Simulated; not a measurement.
A calculation on ZnS (P6₃mc, No. 186, 16 atoms in the cell; start COD 9000086; 8H stacking polytype, not the two-layer wurtzite) returned lattice constant a 3.743 Å, lattice parameter c 24.489 Å, cohesive energy 3.72 eV/atom.

**Question.** Which level of theory produced these numbers?
(A) LDA
(B) r²SCAN
(C) PBEsol
(D) PBE

**Answer.** A, LDA

The others give: PBEsol 3.786 Å, 24.762 Å, 3.30 eV/atom; r²SCAN 3.809 Å, 24.912 Å, 3.19 eV/atom; PBE 3.848 Å, 25.161 Å, 2.91 eV/atom.

Unless a cell is named, each level is at its own relaxed cell (LDA 18.57, PBE 20.16, PBEsol 19.21, r²SCAN 19.57 Å³/atom).

Caveats: the relaxation could not lower the start's symmetry, so the cell can be a saddle point above a distorted one (PBEsol, r²SCAN, PBE, LDA). The program's density-functional and Hartree–Fock values are scalar-relativistic unless marked +SOC, with PAW data made under PBE.
